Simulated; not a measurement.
# A computed series for GaAs: alloy series

Take GaAs in the zinc blende structure (space group F-43m, No. 216) as the base.

```yaml
crystal:
  lattice:
    - [0.00000, 2.83335, 2.83335]
    - [2.83335, 0.00000, 2.83335]
    - [2.83335, 2.83335, 0.00000]
  atoms:
    - { symbol: As, position: [0.75000, 0.75000, 0.75000] }
    - { symbol: Ga, position: [0.00000, 0.00000, 0.00000] }
```

The other end (x = 1) is InAs in the zinc blende structure (space group F-43m, No. 216): 28.50 Å³/atom, gap 0.08 eV (both with r2SCAN, no spin-orbit coupling).

In replaces a fraction x of Ga; each row is one arrangement (x, atoms in the cell, starting space group or random), fully relaxed.

Levels (PAW): r2SCAN (500 eV, scalar-relativistic without spin-orbit coupling); HSE06 (420 eV, no SOC).

Band gaps by level, all at the geometries relaxed with r2SCAN:

```json
[
 {"case": "base", "r2SCAN": "0.96 eV", "HSE06": "1.36 eV"},
 {"case": "x(In) = 0.5, 4 atoms, P-4m2", "r2SCAN": "0.30 eV", "HSE06": "0.63 eV"},
 {"case": "x(In) = 0.5, 8 atoms, Pmn2_1", "r2SCAN": "0.34 eV", "HSE06": "0.67 eV"},
 {"case": "x(In) = 0.75, 8 atoms, P-43m", "r2SCAN": "0.21 eV", "HSE06": "0.51 eV"}
]
```

Single points use the geometry relaxed with r2SCAN. These are small ordered cells, not random alloys; other orderings at the same x differ. No phonon test of stability was made. A zero or small gap of InGaAs2, InAs and In3GaAs4 can be the functional's error rather than a property of the material.
